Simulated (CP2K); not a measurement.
A short convergence ladder for InP (R3m, 2 atoms in the cell)

```xyz
2
Lattice="4.1383 0.0000 0.0000 2.0691 3.5838 0.0000 2.0691 1.1946 3.3789" Properties=species:S:1:pos:R:3 pbc="T T T"
In     0.0408     0.0236     0.0167
P      2.0691     1.1946     0.8447
```

Base method: LDA (Pade form), GPW, DZVP-MOLOPT-SR-GTH basis, GTH-PADE potentials (GTH_POTENTIALS) in CP2K.

Base settings: CUTOFF = 500 Ry; REL_CUTOFF = 40 Ry; SMEAR/METHOD = FERMI_DIRAC; ELECTRONIC_TEMPERATURE = 232.09 K; KPOINTS/SCHEME = MONKHORST-PACK 3 3 3; XC_FUNCTIONAL = PADE; In/BASIS_SET = DZVP-MOLOPT-SR-GTH; In/POTENTIAL = GTH-PADE-q13; P/BASIS_SET = DZVP-MOLOPT-SR-GTH; P/POTENTIAL = GTH-PADE-q5.

**The width of Fermi-Dirac smearing**

The mesh stays at the base's, so the ladder's end is converged at best in this setting alone.

InP is a semiconductor, so wide smearing acts by exciting electrons across the gap, and its effect dies away as the width shrinks.

Only energies are tabulated.

```tsv
ELECTRONIC_TEMPERATURE	free energy less the last step's (meV/atom)	energy extrapolated to zero width less the last step's (meV/atom)
11604.5 K	-552.95	109.85
5802.26 K	-89.82	35.23
2320.9 K	-6.69	0.41
1160.45 K	0.00	0.00
```

Widest ELECTRONIC_TEMPERATURE that holds the free energy within 5 meV/atom: not settled: the last two steps still differ by 6.7 meV/atom, over half the tolerance, so the ladder does not show it.

Widest ELECTRONIC_TEMPERATURE that holds the energy extrapolated to zero width within 1 meV/atom of the last step, with all finer ones: 2320.9 K; the step before is off by 35 meV/atom.

On the base run: the starting cell has typed, rounded lattice constants, without a prior relaxation at this level. Its lattice was rescaled by up to half a per cent. One atom was moved a little off its site on purpose. Values carry the incompleteness of an atom-centred basis.
